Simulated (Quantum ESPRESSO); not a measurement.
## Worked example: self-consistent single point of Cr (Im-3m, 2 atoms in the cell) in Quantum ESPRESSO

Method: PBE, PSlibrary PAW (PBE) pseudopotentials (plane waves; Quantum ESPRESSO).

This input was run:

```fortran
&CONTROL
   calculation = 'scf'
   prefix = 'Cr'
   outdir = './out'
   pseudo_dir = './'
   tprnfor = .true.
   tstress = .true.
/
&SYSTEM
   ibrav = 0
   nat = 2
   ntyp = 1
   ecutwfc = 55
   ecutrho = 495
   occupations = 'smearing'
   smearing = 'marzari-vanderbilt'
   degauss = 0.0036749
   nspin = 2
   starting_magnetization(1) = 0.214
/
&ELECTRONS
   conv_thr = 1.0e-11
   mixing_beta = 0.4
/
ATOMIC_SPECIES
Cr    51.9961  Cr.pbe-spn-kjpaw_psl.1.0.0.UPF
ATOMIC_POSITIONS {crystal}
Cr    0.0000000000    0.0000000000    0.0000000000
Cr    0.5000000000    0.5000000000    0.5000000000
K_POINTS {automatic}
14 14 14  1 1 1
CELL_PARAMETERS {bohr}
   5.6771719154     0.0000000000     0.0000000000
   0.0000000000     5.6771719154     0.0000000000
   0.0000000000     0.0000000000     5.6771719154
```

The program printed (abridged):

```
     file Cr.pbe-spn-kjpaw_psl.1.0.0.UPF: wavefunction(s)  3S 3P 3D renormalized
     Found identity + ( -0.5000 -0.5000 -0.5000) symmetry
     This is a supercell, fractional translations are disabled
     Message from routine setup:
     using ibrav=0 with symmetry is DISCOURAGED, use correct ibrav instead
     G-vector sticks info
     --------------------
     sticks:   dense  smooth     PW     G-vecs:    dense   smooth      PW
     Sum        1273     561    177                34049    10059    1791

     bravais-lattice index     =            0
     lattice parameter (alat)  =       5.6772  a.u.
     unit-cell volume          =     182.9768 (a.u.)^3
     number of atoms/cell      =            2
     number of atomic types    =            1
     number of electrons       =        28.00
     number of Kohn-Sham states=           18
     kinetic-energy cutoff     =      55.0000  Ry
     charge density cutoff     =     495.0000  Ry
     scf convergence threshold =      1.0E-11
     mixing beta               =       0.4000
     number of iterations used =            8  plain     mixing
     Exchange-correlation= SLA  PW   PBX  PBC
                           (   1   4   3   4   0   0   0)

     crystal axes: (cart. coord. in units of alat)
               a(1) = (   1.000000   0.000000   0.000000 )
               a(2) = (   0.000000   1.000000   0.000000 )
               a(3) = (   0.000000   0.000000   1.000000 )

     reciprocal axes: (cart. coord. in units 2 pi/alat)
               b(1) = (  1.000000  0.000000  0.000000 )
               b(2) = (  0.000000  1.000000  0.000000 )
               b(3) = (  0.000000  0.000000  1.000000 )

     ./Cr.pbe-spn-kjpaw_psl.1.0.0.UPF
     Pseudo is Projector augmented-wave + core cor, Zval = 14.0
     Shape of augmentation charge: PSQ
     Using radial grid of 1183 points,  6 beta functions with:
     Q(r) pseudized with 0 coefficients

     atomic species   valence    mass     pseudopotential
     Cr               14.00    51.99610     Cr( 1.00)

     Starting magnetic structure
     atomic species   magnetization
     Cr              0.214

     48 Sym. Ops., with inversion, found

   Cartesian axes

     site n.     atom                  positions (alat units)
         1        Cr     tau(   1) = (   0.0000000   0.0000000   0.0000000  )
         2        Cr     tau(   2) = (   0.5000000   0.5000000   0.5000000  )

     number of k points=    84  Marzari-Vanderbilt smearing, width (Ry)=  0.0037
                       cart. coord. in units 2pi/alat
        k(    1) = (   0.0357143   0.0357143   0.0357143), wk =   0.0029155
        k(    2) = (   0.0357143   0.0357143   0.1071429), wk =   0.0087464
        k(    3) = (   0.0357143   0.0357143   0.1785714), wk =   0.0087464
   [... 81 lines left out ...]

     Dense  grid:    34049 G-vectors     FFT dimensions: (  45,  45,  45)

     Smooth grid:    10059 G-vectors     FFT dimensions: (  27,  27,  27)

     Initial potential from superposition of free atoms

     starting charge      27.9985, renormalised to      28.0000

     Self-consistent Calculation

     iteration #  1     ecut=    55.00 Ry     beta= 0.40
     Davidson diagonalization with overlap
     ethr =  1.00E-02,  avg # of iterations =  2.5

     Threshold (ethr) on eigenvalues was too large:
     Diagonalizing with lowered threshold

     Davidson diagonalization with overlap
     ethr =  5.98E-04,  avg # of iterations =  3.1

     total energy              =    -496.26895026 Ry
     estimated scf accuracy    <       0.21987079 Ry

     total magnetization       =     2.85 Bohr mag/cell
     absolute magnetization    =     2.85 Bohr mag/cell

     iteration #  2     ecut=    55.00 Ry     beta= 0.40
     Davidson diagonalization with overlap
     ethr =  7.85E-04,  avg # of iterations =  2.1

     total energy              =    -496.32512704 Ry
     estimated scf accuracy    <       0.05504390 Ry

     total magnetization       =     2.58 Bohr mag/cell
     absolute magnetization    =     2.58 Bohr mag/cell

     iteration #  3     ecut=    55.00 Ry     beta= 0.40
     Davidson diagonalization with overlap
     ethr =  1.97E-04,  avg # of iterations =  1.9

     total energy              =    -496.36016849 Ry
     estimated scf accuracy    <       0.04769437 Ry

     total magnetization       =     1.64 Bohr mag/cell
     absolute magnetization    =     1.67 Bohr mag/cell

   [... 25 blocks of this kind left out ...]

     iteration # 29     ecut=    55.00 Ry     beta= 0.40
     Davidson diagonalization with overlap
     ethr =  1.14E-12,  avg # of iterations =  6.0

     total energy              =    -496.40427355 Ry
     estimated scf accuracy    <          4.6E-11 Ry

     total magnetization       =     0.00 Bohr mag/cell
     absolute magnetization    =     0.00 Bohr mag/cell

     iteration # 30     ecut=    55.00 Ry     beta= 0.40
     Davidson diagonalization with overlap
     ethr =  1.64E-13,  avg # of iterations =  5.0

     Magnetic moment per site  (integrated on atomic sphere of radius R)
     atom   1 (R=0.357)  charge= 12.3349  magn=  0.0000
     atom   2 (R=0.357)  charge= 12.3351  magn=  0.0000

     End of self-consistent calculation

     Number of k-points >= 100: set verbosity='high' to print the bands.

     the Fermi energy is    16.1526 ev

!    total energy              =    -496.40427355 Ry
     estimated scf accuracy    <          4.0E-12 Ry
     smearing contrib. (-TS)   =      -0.00005248 Ry
     internal energy E=F+TS    =    -496.40422107 Ry

     The total energy is F=E-TS. E is the sum of the following terms:
     one-electron contribution =    -131.87492485 Ry
     hartree contribution      =      79.51572733 Ry
     xc contribution           =     -44.28264171 Ry
     ewald contribution        =    -251.28347943 Ry
     one-center paw contrib.   =    -148.47890240 Ry

     total magnetization       =     0.00 Bohr mag/cell
     absolute magnetization    =     0.00 Bohr mag/cell

     convergence has been achieved in  30 iterations

     Forces acting on atoms (cartesian axes, Ry/au):

     atom    1 type  1   force =     0.00000000    0.00000000    0.00000000
     atom    2 type  1   force =     0.00000000    0.00000000    0.00000000

     Total force =     0.000000     Total SCF correction =     0.000000

          total   stress  (Ry/bohr**3)                   (kbar)     P=     -299.60
  -0.00203666   0.00000000   0.00000000         -299.60        0.00        0.00
   0.00000000  -0.00203666   0.00000000            0.00     -299.60        0.00
   0.00000000   0.00000000  -0.00203666            0.00        0.00     -299.60

   JOB DONE.
```

The run converged in 30 iterations.

The starting cell comes from a database of computed structures (which also holds hypothetical and non-ambient phases and stackings), without a prior relaxation at this level. Its lattice was rescaled by a random factor within 2.5 % of one. The starting moments vanished: the run ended non-magnetic, which need not be the lowest state. With a pressure of about -30 GPa the cell is away from its equilibrium volume at this level.

Cost on one core of a shared machine: roughly 2 min.
